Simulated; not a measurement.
**What pressure 30 GPa does to CuAu**

Consider CuAu (space group P4/mmm, No. 123; a = 2.882 Å, c = 3.615 Å).

Modification: cell and atoms relaxed at a pressure of 30 GPa.

All numbers come from PBE, without spin-orbit coupling. k-mesh 16×16×13 (Γ-centred); smearing 0.05 eV (Fermi–Dirac).

* **Volume per atom**: 12.99 Å³ (base 15.01 Å³)
* **Density**: 16.66 g/cm³ (base 14.41 g/cm³)
* **Lattice parameter a**: 2.772 Å (base 2.882 Å)
* **c/a ratio**: 1.219 (base 1.254)
* **Shortest interatomic distance**: 2.588 Å (base 2.724 Å)
* **Enthalpy H = E + PV relative to the base's energy**: +2.59 eV/atom
* **Band gap**: zero (base zero)

Final structure:

```
CELL_PARAMETERS angstrom
      2.77202     0.00000     0.00000
      0.00000     2.77202     0.00000
      0.00000     0.00000     3.37983
ATOMIC_POSITIONS crystal
  Cu 0.00000 0.00000 0.00000
  Au 0.50000 0.50000 0.50000
```

Load acts through the strain it causes; cell and atoms are relaxed under it. Whether these cells are dynamically stable was not tested. Competing high-pressure phases were not computed. The final runs are not spin-polarised.
